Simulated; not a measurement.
Al, response to strain

The reference is Al in the fcc (Cu type) structure (space group Fm-3m, No. 225; a = 3.994 Å; relaxed with 0.1 eV smearing). Axes: x, y, z lie along the cube axes.

Strains are applied to the cell and any free atomic positions relax; under biaxial strain the out-of-plane vector relaxes too.

Level of theory: r2SCAN/PAW, no spin-orbit coupling.

Candidates:
(a) biaxial strain −1.25 %, plane normal [111], relaxed out of plane
(b) biaxial strain −2.08 %, plane normal [111], relaxed out of plane
(c) biaxial strain −1.67 %, plane normal [111], relaxed out of plane

Q: Order them by out-of-plane strain, highest first.

A: (b) biaxial strain −2.08 %, plane normal [111], relaxed out of plane (+1.75 %), (c) biaxial strain −1.67 %, plane normal [111], relaxed out of plane (+1.44 %), (a) biaxial strain −1.25 %, plane normal [111], relaxed out of plane (+1.10 %)

Whether these cells are dynamically stable was not tested.
